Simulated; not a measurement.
```
CELL_PARAMETERS angstrom
      3.68646     0.00000     0.00000
     -1.84323     3.19257     0.00000
      0.00000     0.00000     6.63910
ATOMIC_POSITIONS crystal
  O  0.00000 0.00000 0.01523
  Ce 0.33333 0.66667 0.90533
  O  0.66667 0.33333 0.77025
  O  0.00000 0.00000 0.51523
  Ce 0.66667 0.33333 0.40533
  O  0.33333 0.66667 0.27025
```

No spin polarisation.

Calculations: PBEsol-D3(BJ), PAW, 420 eV (no SOC). Γ-centred 10×10×5 mesh, Fermi–Dirac width 0.05 eV.

Q: What band gap does the calculation give?

A: 1.99 eV.

Q: What is the computed gap character (in this cell's own zone, which can be folded)?

A: Indirect, Γ–M (62 % along) → a point between K and Γ.

No phonon test of stability was made. The final runs are not spin-polarised. The cell was made from CeO$_{2}$ in the CdI2 type structure (space group P-3m1, No. 164; a hypothetical phase, not in the database extracts checked) by this change: the layers are restacked (two layers a cell, second turned by 180° and shifted by a/√3 one way, start P6_3mc; a/√3 is a third of the long diagonal of a hexagonal layer's cell, and shifts in brackets are in units of the in-plane vectors) and relaxed.
